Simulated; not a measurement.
The reference is KI in the rock salt structure (space group Fm-3m, No. 225; a = 7.1824 Å). Axes: x, y, z lie along the cube axes.

Calculations: Kohn–Sham DFT with the PBE functional, run with PAW and 420 eV plane waves, without spin-orbit coupling.

Before the change:

| Property | Value |
|---|---|
| Band gap | 3.86 eV |
| Shortest interatomic distance | 359.1 pm |

The change: tensor shear ε_xy = +1.43 % (engineering shear γ = 0.0286), atoms relaxed at fixed cell.

Question: What does the calculation give for the band gap after the change?

Answer: The band gap falls by 0.04 eV to 3.82 eV.

Question: How does this affect the stress?

Answer: The stress (xx, yy, zz, yz, xz, xy; compression positive) amounts to (0.00, 0.00, 0.00, 0.00, 0.00, -0.11) GPa.

Question: How does this affect the energy relative to the base?

Answer: The energy goes up by 0.4 meV/atom.

Question: How does this affect the shortest interatomic distance?

Answer: The shortest interatomic distance remains 359.1 pm.

Spin-orbit coupling, missing from the scalar runs, can matter with I. The cells carry an imposed strain or load. No phonon test of stability was made.
